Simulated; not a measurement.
# CaSe, response to strain

Take CaSe in the rock salt structure (space group Fm-3m, No. 225; a = 5.9579 Å) as the base. Axes: x, y, z lie along the cube axes.

Strains are applied to the cell and any free atomic positions relax; under biaxial strain the out-of-plane vector relaxes too.

Level of theory: PBE (PAW, no SOC).

Candidates:
(a) biaxial strain −2.50 %, plane normal [001], relaxed out of plane
(b) biaxial strain +2.50 %, plane normal [001], relaxed out of plane
(c) biaxial strain −2.00 %, plane normal [001], relaxed out of plane

Notes on the quantities. energy relative to the base: free energy F.

### Question
Order them by energy relative to the base, lowest first.

### Answer
(c) biaxial strain −2.00 %, plane normal [001], relaxed out of plane (+8.4 meV/atom), (b) biaxial strain +2.50 %, plane normal [001], relaxed out of plane (+11 meV/atom), (a) biaxial strain −2.50 %, plane normal [001], relaxed out of plane (+13 meV/atom)

Stability against distortions was not tested.
